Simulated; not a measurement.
The parent structure is PbTiO3 in the cubic perovskite structure (space group Pm-3m, No. 221; a = 3.9195 Å). Axes: x, y, z lie along the cube axes.

All numbers come from PBEsol, PAW, 420 eV (spin-orbit coupling left out), earlier PAW set.

It is then changed as follows: the cell is compressed by 2.48 % along x with no lateral relaxation; the atoms relax in the strained cell.

Predict the stress tensor and what it implies for the stiffness.

Stress of the strained cell less that of the base (GPa, compression positive):
```
   9.05    0.00    0.00
   0.00    3.35    0.00
   0.00    0.00    3.35
```

Then −Δσ_ii/ε with ε = -0.0248 gives secant stiffness values (nonlinear terms included at this strain): C11 ≈ 365 GPa, C12 ≈ 135 GPa and C13 ≈ 135 GPa.

As a check, the harmonic strain energy −½ V₀ Δσ:ε is 8.4 meV/atom; the computed energy rise is 8.1 meV/atom.

No phonon test of stability was made. The final runs are not spin-polarised. Many cubic perovskites are stable only at high temperature; tilts and polar distortions were not tested. This is not the structure that PbTiO3 has at room temperature and ambient pressure.
